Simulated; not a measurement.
We look at the energy of configuration A over configuration B. The value is E(A) − E(B).

Cell A: a supercell of 72 sites of SiC (4H, P6₃mc) with W on a Si site (4 C at 2.02–2.08 Å); spin state with PBE: net moment 2.0 μB a cell, k-point mesh 3×3×2.
```xyz
72
Lattice="9.2824 0.0000 0.0000 -4.6412 8.0388 0.0000 0.0000 0.0000 10.1293" Properties=species:S:1:pos:R:3 pbc="T T T"
Si     1.5457     0.8940     9.4969
Si    -0.0021     1.7876     4.4308
Si     0.0143     0.0252     6.9558
Si     0.0009     0.0063     1.9053
C      1.5464     0.8936     7.5943
C     -0.0032     1.7882     2.5329
C     -0.0004     0.0015     5.0606
C      0.0018     0.0115     0.0151
Si     0.0010     3.5734     9.5012
Si    -1.5471     4.4635     4.4308
Si    -1.5471     2.6796     6.9678
Si    -1.5471     2.6796     1.9006
C      0.0014     3.5736     7.5937
C     -1.5471     4.4623     2.5329
C     -1.5471     2.6796     5.0702
C     -1.5471     2.6796     0.0020
Si    -1.5471     6.2509     9.4969
Si    -3.0935     7.1459     4.4326
Si    -3.0651     5.3589     6.9558
Si    -3.0882     5.3568     1.9053
C     -1.5471     6.2516     7.5943
C     -3.0938     7.1457     2.5284
C     -3.0930     5.3580     5.0606
C     -3.0833     5.3550     0.0151
Si     4.6425     0.8940     9.4969
Si     3.0941     1.7857     4.4326
Si     3.0941     0.0000     6.9674
Si     3.0941     0.0000     1.9003
C      4.6419     0.8936     7.5943
C      3.0941     1.7861     2.5284
C      3.0941     0.0000     5.0695
C      3.0941     0.0000    -0.0016
Si     3.0941     3.5333     9.5213
Si     1.5454     4.4650     4.4185
Si     1.5324     2.6546     6.9558
Si     1.5421     2.6757     1.9053
C      3.0941     3.4175     7.6442
C      1.5428     4.4635     2.5108
C      1.5455     2.6792     5.0606
C      1.5380     2.6723     0.0151
Si     1.5129     6.2721     9.5213
Si    -0.0006     7.1459     4.4326
Si    -0.0290     5.3589     6.9558
Si    -0.0059     5.3568     1.9053
C      1.4126     6.3300     7.6442
C     -0.0003     7.1457     2.5284
C     -0.0011     5.3580     5.0606
C     -0.0109     5.3550     0.0151
Si     7.7353     0.8920     9.5012
Si     6.1904     1.7876     4.4308
Si     6.1740     0.0252     6.9558
Si     6.1874     0.0063     1.9053
C      7.7353     0.8916     7.5937
C      6.1915     1.7882     2.5329
C      6.1887     0.0015     5.0606
C      6.1864     0.0115     0.0151
Si     6.1872     3.5734     9.5012
Si     4.6429     4.4650     4.4185
Si     4.6559     2.6546     6.9558
Si     4.6462     2.6757     1.9053
C      6.1869     3.5736     7.5937
C      4.6455     4.4635     2.5108
C      4.6427     2.6792     5.0606
C      4.6502     2.6723     0.0151
Si     4.6753     6.2721     9.5213
Si     3.0941     7.1475     4.4185
W      3.0941     5.3592     7.0870
Si     3.0941     5.3592     1.8901
C      4.7756     6.3300     7.6442
C      3.0941     7.1505     2.5108
C      3.0941     5.3592     5.0040
C      3.0941     5.3592    -0.0407
```

Cell B: a supercell of 72 sites of SiC (4H, P6₃mc) with W on a Si site (three C at 2.02 Å, the fourth, along c, slightly farther); spin state with PBE: net moment 2.0 μB a cell, k-point mesh 3×3×2.
```
CELL_PARAMETERS angstrom
      9.28236     0.00000     0.00000
     -4.64118     8.03876     0.00000
      0.00000     0.00000    10.12934
ATOMIC_POSITIONS crystal
  Si 0.22150 0.10966 0.93797
  Si 0.10879 0.21973 0.43791
  Si 0.00011 0.99989 0.68817
  Si 0.00001 0.99999 0.18823
  C  0.22121 0.10909 0.75117
  C  0.11127 0.22216 0.24991
  C  0.00018 0.99982 0.50082
  C  0.99993 0.00007 0.00111
  Si 0.22175 0.44421 0.93790
  Si 0.10879 0.55573 0.43791
  Si 0.00003 0.33335 0.68787
  Si 0.00013 0.33340 0.18805
  C  0.22187 0.44427 0.75007
  C  0.11127 0.55577 0.24991
  C  0.99995 0.33331 0.50029
  C  0.99987 0.33327 0.00070
  Si 0.22150 0.77850 0.93797
  Si 0.11111 0.88889 0.43792
  Si 0.00011 0.66690 0.68817
  Si 0.00001 0.66669 0.18823
  C  0.22121 0.77879 0.75117
  C  0.11111 0.88889 0.25002
  C  0.00018 0.66702 0.50082
  C  0.99993 0.66653 0.00111
  Si 0.55545 0.11106 0.93808
  Si 0.44427 0.21973 0.43791
  Si 0.33310 0.99989 0.68817
  Si 0.33331 0.99999 0.18823
  C  0.55547 0.11107 0.74982
  C  0.44423 0.22216 0.24991
  C  0.33298 0.99982 0.50082
  C  0.33347 0.00007 0.00111
  Si 0.55579 0.44421 0.93790
  W  0.44444 0.55556 0.43465
  Si 0.33225 0.33117 0.69105
  Si 0.33241 0.33148 0.18494
  C  0.55573 0.44427 0.75007
  C  0.44444 0.55556 0.23409
  C  0.32667 0.32000 0.50510
  C  0.33246 0.33159 0.99818
  Si 0.55579 0.77825 0.93790
  Si 0.44427 0.89121 0.43791
  Si 0.33225 0.66775 0.69105
  Si 0.33241 0.66759 0.18494
  C  0.55573 0.77813 0.75007
  C  0.44423 0.88873 0.24991
  C  0.32667 0.67333 0.50510
  C  0.33246 0.66754 0.99818
  Si 0.88894 0.11106 0.93808
  Si 0.77778 0.22222 0.43783
  Si 0.66665 0.99997 0.68787
  Si 0.66660 0.99987 0.18805
  C  0.88893 0.11107 0.74982
  C  0.77778 0.22222 0.24995
  C  0.66669 0.00005 0.50029
  C  0.66673 0.00013 0.00070
  Si 0.88894 0.44455 0.93808
  Si 0.78027 0.55573 0.43791
  Si 0.66665 0.33335 0.68787
  Si 0.66660 0.33340 0.18805
  C  0.88893 0.44453 0.74982
  C  0.77784 0.55577 0.24991
  C  0.66669 0.33331 0.50029
  C  0.66673 0.33327 0.00070
  Si 0.89034 0.77850 0.93797
  Si 0.78027 0.89121 0.43791
  Si 0.66883 0.66775 0.69105
  Si 0.66852 0.66759 0.18494
  C  0.89091 0.77879 0.75117
  C  0.77784 0.88873 0.24991
  C  0.68000 0.67333 0.50510
  C  0.66841 0.66754 0.99818
```

Plane-wave PAW calculations with the program, its default PAW set, cutoff 420 eV, 500 eV for r2SCAN. The structures are at rest with PBE, within the held lattices; other levels are single points on them. HSE06 runs on coarser k-point meshes, mended by the PBE difference between the two meshes. Neutral cells; Fermi-Dirac smearing of at most 0.05 eV in the solids, energies taken to zero width. The lattices are those relaxed with PBE, so at other levels the solids can be strained, which adds to the spread. Larger cells are relaxed from a start prepared with the learned potential CHGNet, on a coarser mesh till forces fall under 0.03 eV/Å, which some starts already meet. A dispersion term (D3(BJ), or D4 for r2SCAN) was computed beside these levels and is taken off wherever the name lacks it. No zero-point or thermal terms. No structure search was made; lower ones may exist. Spin-orbit coupling is left out. No search over spin orders was made beyond those shown. No correction for cell size.

Task: Estimate the value that HSE06 returns for this input.

Result: -0.04 eV for A less B, too close to call.

Task: List the value at the remaining levels and say how far they part.

Result: 
```json
[
 {"Functional": "PBE", "value (eV)": "0.02", "less HSE06": "0.06"},
 {"Functional": "r2SCAN", "value (eV)": "-0.01", "less HSE06": "0.03"}
]
```

The levels shown span 0.06 eV, from HSE06 (-0.04) to PBE (0.02).
